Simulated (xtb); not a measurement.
xtb 6.7.1, GFN1-xTB: Mg(F)(amdMe)(tmeda) (CC1[N](C)[Mg]2([F])(<-[N]=1C)<-[N](C)(C)CC[N]->2(C)C), 41 atoms. The geometry is a generated start, not checked to be a minimum at this level.

* **run flags**: --grad
* **method**: GFN1-xTB
* **--acc**: 1 (default)
* **--etemp (K)**: 300 (default)
* **basis functions**: 114
* **valence electrons**: 94

One run each on 1 thread. Values of broydamp tried: 0.02, 0.05, 0.1, 0.2, 0.4 (default), 0.6, 0.8, 1.

Q: How does the count of SCC iterations change with broydamp, and where is it least?

A: Fewest SCC iterations, within one of each other: 0.4 (default) with 11, 0.6 with 12. The count rises to 21 at 0.02. All converge to one solution.

```tsv
broydamp	SCC iterations	end
0.02	21	same solution
0.05	19	same solution
0.1	17	same solution
0.2	13	same solution
0.4 (default)	11	same solution
0.6	12	same solution
0.8	13	same solution
1	14	same solution
```
